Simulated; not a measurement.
Generalised stacking-fault line: Be (hcp), prismatic {10-10} plane, cut in the gap of 1.31 Å, slip along 1/3<11-20>

Level of theory: PBE (plane waves to 420 eV, PAW).

One fault in a tilted periodic cell of 16 layers (15.691 Å high, held); atoms relax along the normal alone, which with the held height raises the peaks somewhat. Slip vector 2.265 Å long. k-points: Γ-centred 18×11×3 mesh; occupations: Fermi-Dirac, 0.10 eV; spin polarisation not allowed. Scalar-relativistic, no spin-orbit coupling.

```tsv
fraction of slip	γ (mJ/m²)
0.000	0
0.083	101
0.167	352
0.250	650
0.333	911
0.417	1082
0.500	1141
0.583	1082
0.667	908
0.750	644
0.833	346
0.917	97
```

The highest fault energy on the line is 1140 mJ/m² at 0.50 of the slip and the inner minima (faults that can rest on this line) is none on the points computed. The steepest rise (ideal shear stress of rigid slip, from neighbouring points) comes out as 16 GPa and the pressure of the held cell at the peak is 0.70 GPa.
